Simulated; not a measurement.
The reference is SiO$_{2}$ (space group P4_12_12, No. 92; a = 5.083 Å, c = 7.098 Å). Axes: x, y, z lie along a, b, c of the conventional cell.

(Cell as relaxed with PBE.)

Levels (PAW, earlier PAW set): PBE (420 eV, spin-orbit coupling left out); r2SCAN (500 eV, no spin-orbit coupling).

Each level relaxes its own structure.

```csv
base,PBE,r2SCAN
volume per atom,15.28 Å³,14.29 Å³
lattice parameter a,5.083 Å,4.980 Å
band gap,5.52 eV,6.35 eV
```

Modification: tensor shear ε_xy = +0.40 % (engineering shear γ = 0.0080); the atoms relax in the strained cell.

```csv
quantity,PBE,r2SCAN
shortest interatomic distance,1.625 Å,(withheld)
electron mass,0.54 mₑ (at Γ),(withheld)
"valence-band top at Γ (three highest levels, from the VBM)","0.00, -0.25, -0.26 eV",(withheld)
```

Predict the r2SCAN column.


- shortest interatomic distance, r2SCAN: 1.612 Å
- electron mass, r2SCAN: 0.53 mₑ (at Γ)
- valence-band top at Γ (three highest levels, from the VBM), r2SCAN: 0.00, -0.31, -0.32 eV

PBE's shortest interatomic distance lies 0.013 Å above r2SCAN's (0.8 %). Neither level is exact; r2SCAN is the comparison here, not a measurement.

Masses are band curvatures over ±0.01 Å⁻¹ around the edge. Stability against distortions was not tested.
